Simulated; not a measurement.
# V2N, element substitutions

The parent structure is V2N (space group P-31m, No. 162; a = 4.850 Å, c = 4.490 Å; a cell from a computed database, its experimental status unchecked).

Each row replaces one element on all its sites; cell and atoms are relaxed.

Calculations: plane-wave PAW DFT at the PBEsol level (unnamed code 420 eV), spin-orbit coupling left out.

| change | c/a ratio | lattice parameter a |
|---|---|---|
| base | 0.926 | 4.850 Å |
| N → I | … | 6.119 Å |
| N → O | 0.966 | 4.806 Å |
| N → Sb | 1.071 | … |

Q: What belongs in the blanks?

A: 
- N → I, c/a ratio: 0.974
- N → Sb, lattice parameter a: 5.702 Å

Stability against distortions was not tested. As relaxed here, V2I, V2O and V2Sb are hypothetical phases, not in the database extracts checked. In V2I and V2Sb the vanadium atoms have drawn together into very short V–V pairs (1.84 and 1.96 Å), so the parent's bonding is not kept, though its space group is. Starting moments died away, wholly or in part, for N → I, the base, N → O and N → Sb; another magnetic solution may exist. No Hubbard U is applied, and correlation can decide whether such a compound is a metal. The final runs are not spin-polarised. An odd electron count without spin: V2I, V2N and V2Sb.
